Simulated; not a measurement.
# A computed series for AlN: thickness series

The reference is AlN in the zinc blende structure (space group F-43m, No. 216; a = 4.403 Å). Axes: x, y, z lie along the cube axes.

Free-standing slabs (2 atom(s) a layer) normal to [110] with 15 Å of vacuum; in-plane cell held at bulk.

Calculations: plane-wave PAW DFT at the PBE level (unnamed code 420 eV), spin-orbit coupling left out.

Notes on the quantities. layer's space group: with vacuum; excess energy per area of both faces: slab less bulk energy over the cell's area: twice a surface energy.

```tsv
variant	layer's space group	excess energy per area of both faces	gap character
1 layer	Pmm2 (No. 25)	–	indirect, U → Γ
2 layers	Pmn2_1 (No. 31)	?	indirect, k = (0.182, 3/8, 0) in the run's primitive reciprocal basis → Γ
3 layers	Pmm2 (No. 25)	4.62 J/m²	indirect, X → Γ
4 layers	Pmn2_1 (No. 31)	4.40 J/m²	?
5 layers	Pmm2 (No. 25)	4.46 J/m²	indirect, U → Γ
6 layers	Pmn2_1 (No. 31)	4.45 J/m²	?
7 layers	Pmm2 (No. 25)	4.45 J/m²	indirect, U → Γ
```

### Question
Complete the table.

### Answer

- 2 layers, excess energy per area of both faces: 3.53 J/m²
- 4 layers, gap character: indirect, k = (0.364, -1/2, 0) in the run's primitive reciprocal basis → Γ
- 6 layers, gap character: indirect, k = (0.455, 3/8, 0) in the run's primitive reciprocal basis → Γ

The excess energy carries the mismatch between the slab's and the bulk's meshes. Stability against distortions was not tested. This is not the structure that AlN has at room temperature and ambient pressure. Labels are those of the standard path for the cell's own space group.
